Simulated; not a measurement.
Take InHO2 (space group Pnnm, No. 58; a = 4.521 Å, b = 5.282 Å, c = 3.287 Å; a cell from a computed database, its experimental status unchecked) as the base. Axes: x, y, z lie along a, b, c of the conventional cell.

The change: biaxial strain +1.89 %, plane normal [001], relaxed out of plane (Cartesian); in-plane vectors clamped, the third vector and the atoms free.

Levels (PAW): PBEsol (420 eV, no spin-orbit coupling); r2SCAN (500 eV, spin-orbit coupling left out); HSE06 (420 eV, no spin-orbit coupling).

One geometry, relaxed with PBEsol, under each level:

```json
[
 {"level": "PBEsol", "band gap": "1.78 eV", "lowest conduction level above the VBM at special points": "Γ 1.78 eV; X 4.47 eV; Y 4.58 eV; S 5.46 eV", "pressure": "-3.52 GPa"},
 {"level": "r2SCAN", "band gap": "2.45 eV", "lowest conduction level above the VBM at special points": "Γ 2.45 eV; X 5.19 eV; Y 5.25 eV; S 6.21 eV", "pressure": "-4.29 GPa"},
 {"level": "HSE06", "band gap": "3.43 eV", "lowest conduction level above the VBM at special points": "Γ 3.43 eV; X 6.25 eV; Y 6.33 eV", "pressure": "–"}
]
```

Single points use the geometry relaxed with PBEsol. Their cutoffs differ, which shifts pressures a little. No phonon test of stability was made.
